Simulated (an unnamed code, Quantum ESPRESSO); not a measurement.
**NaMgF₃ (Pm-3m, 5 atoms in the cell) computed with different codes at matched settings**

Zone-centre phonon calculation. The cubic cell is held fixed and is a saddle point at this lattice constant: both codes find a threefold imaginary mode at the zone centre (about 100i cm⁻¹).

```xyz
5
Lattice="4.0200 0.0000 0.0000 0.0000 4.0200 0.0000 0.0000 0.0000 4.0200" Properties=species:S:1:pos:R:3 pbc="T T T"
Na     0.0000     0.0000     0.0000
Mg     2.0100     2.0100     2.0100
F      2.0100     2.0100     0.0000
F      0.0000     2.0100     2.0100
F      2.0100     0.0000     2.0100
```

Shared settings, as the unnamed code writes them: kpoints.mp_grid.grid = 8 8 8; scf.occupations.method = fixed. Potentials and cutoffs stand in the table.

```
code                                                            model  highest zone-centre frequency, without LO-TO term (cm⁻¹)  mean ε∞ at this mesh   cutoff
----------------  ---------------------------------------------------  --------------------------------------------------------  --------------------  -------
Quantum ESPRESSO  LDA (PZ), GBRV 1.5 ultrasoft (LDA) pseudopotentials                                                       421                  1.96    40 Ry
unnamed                   LDA (PW92), default PAW files made with PBE                                                       418                  1.96  30.9 Ry
```

The spread over the programs that give each value: highest zone-centre frequency, without LO-TO term within 3.0 cm⁻¹; mean ε∞ at this mesh the same to the digits shown.

The same LDA comes in different parametrisations, which differ slightly.

The starting cell comes from a database of computed structures (which also holds hypothetical and non-ambient phases and stackings), without a prior relaxation at this level. Its lattice was rescaled by a random factor within 2.5 % of one.

Keys are those of the unnamed code.
